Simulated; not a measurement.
Start of a relaxation of Zn(O,S) alloy cell Zn4OS3 (wurtzite start), prepared with a machine-learned potential:

```
CELL_PARAMETERS angstrom
      7.42396    -0.00181     0.00006
     -3.71354     6.43137    -0.00016
      0.00010    -0.00025    12.12911
ATOMIC_POSITIONS crystal
  Zn 0.16806 0.33122 0.99911
  Zn 0.14791 0.29836 0.48766
  Zn 0.16576 0.83714 0.99812
  Zn 0.18517 0.86826 0.51668
  Zn 0.66429 0.33377 0.00136
  Zn 0.64945 0.30007 0.50902
  Zn 0.66863 0.83316 0.99589
  Zn 0.68381 0.86893 0.49485
  Zn 0.33438 0.16521 0.28299
  Zn 0.35167 0.15288 0.72816
  Zn 0.33226 0.66696 0.25517
  Zn 0.31491 0.68128 0.73532
  Zn 0.83163 0.16699 0.27873
  Zn 0.81814 0.18582 0.73690
  Zn 0.83393 0.66571 0.26005
  Zn 0.84867 0.64857 0.72522
  S  0.16309 0.32277 0.19878
  S  0.16663 0.32970 0.67653
  S  0.16979 0.84365 0.19337
  O  0.16961 0.83908 0.68002
  S  0.66085 0.32567 0.19890
  O  0.66237 0.32762 0.67391
  S  0.67200 0.84067 0.19301
  S  0.66934 0.83419 0.68386
  O  0.33878 0.16589 0.45272
  S  0.33615 0.16715 0.92245
  S  0.32856 0.66637 0.44708
  S  0.33084 0.66696 0.92984
  O  0.82983 0.17170 0.44690
  S  0.83323 0.17051 0.92985
  S  0.83550 0.66061 0.45409
  S  0.83478 0.66314 0.92146
```

Level of theory: PBE (plane waves to 420 eV, PAW). No spin–orbit coupling. Its k-point mesh 4×4×2, Fermi–Dirac width 0.01 eV.

Held fixed: nothing of the cell; free forces relaxed under 0.03 eV/Å.

What does it relax into, and how much energy is released?

The energy falls by 0.148 eV, and the end has space group P1.

```
CELL_PARAMETERS angstrom
      7.42736     0.00342     0.00063
     -3.71071     6.42661    -0.00146
      0.00103    -0.00217    12.07307
ATOMIC_POSITIONS crystal
  Zn 0.16722 0.32857 0.00164
  Zn 0.15031 0.30821 0.48832
  Zn 0.16578 0.83553 0.99930
  Zn 0.18364 0.86257 0.51290
  Zn 0.66376 0.33103 0.00766
  Zn 0.65316 0.30630 0.50767
  Zn 0.66918 0.83202 0.99321
  Zn 0.68164 0.86693 0.49250
  Zn 0.33410 0.16319 0.28447
  Zn 0.34970 0.15479 0.73202
  Zn 0.33409 0.66862 0.24983
  Zn 0.31496 0.68026 0.73432
  Zn 0.83262 0.16656 0.27504
  Zn 0.81593 0.18529 0.73947
  Zn 0.83564 0.66708 0.25857
  Zn 0.84844 0.65593 0.72681
  S  0.16582 0.32381 0.19900
  S  0.16214 0.32759 0.67893
  S  0.16926 0.84277 0.19171
  O  0.17149 0.83889 0.68183
  S  0.66091 0.32713 0.20144
  O  0.66110 0.32316 0.67644
  S  0.67293 0.83864 0.18880
  S  0.66672 0.83869 0.68368
  O  0.33460 0.16195 0.45220
  S  0.33807 0.16671 0.92685
  S  0.33218 0.67107 0.44118
  S  0.32927 0.66423 0.93063
  O  0.83161 0.16750 0.44249
  S  0.83291 0.17149 0.93302
  S  0.83657 0.66478 0.45160
  S  0.83428 0.65873 0.92446
```
